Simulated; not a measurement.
Start of a relaxation of zinc blende SiC, (110) cell, strained to GaN -1.0% (held in plane at the lattice of GaN strained by -1 %):

```yaml
crystal:
  lattice:
    - [3.18417, 0.00000, 0.00000]
    - [0.00000, 4.50304, 0.00000]
    - [0.00000, 0.00000, 3.03456]
  atoms:
    - { symbol: Si, position: [0.00000, 0.00000, 0.00000] }
    - { symbol: C, position: [0.50000, 0.25000, 0.00000] }
    - { symbol: Si, position: [0.50000, 0.50000, 0.50000] }
    - { symbol: C, position: [0.00000, 0.75000, 0.50000] }
```

All values below come from PBE (plane waves to 420 eV, PAW). Scalar-relativistic, without spin–orbit coupling. Its k-point mesh 10×7×10, Fermi–Dirac width 0.01 eV.

Held fixed: cell quantities a, b, angles; free forces relaxed under 0.01 eV/Å.

What does it relax into, and how much energy is released?

The energy falls by 0.016 eV, and the end has space group Imm2, which the start had and the run cannot lower.

```yaml
crystal:
  lattice:
    - [3.18417, 0.00000, 0.00000]
    - [0.00000, 4.50304, 0.00000]
    - [0.00000, 0.00000, 3.07578]
  atoms:
    - { symbol: Si, position: [0.00000, 0.00119, 0.00000] }
    - { symbol: C, position: [0.50000, 0.24881, 0.00000] }
    - { symbol: Si, position: [0.50000, 0.50119, 0.50000] }
    - { symbol: C, position: [0.00000, 0.74881, 0.50000] }
```
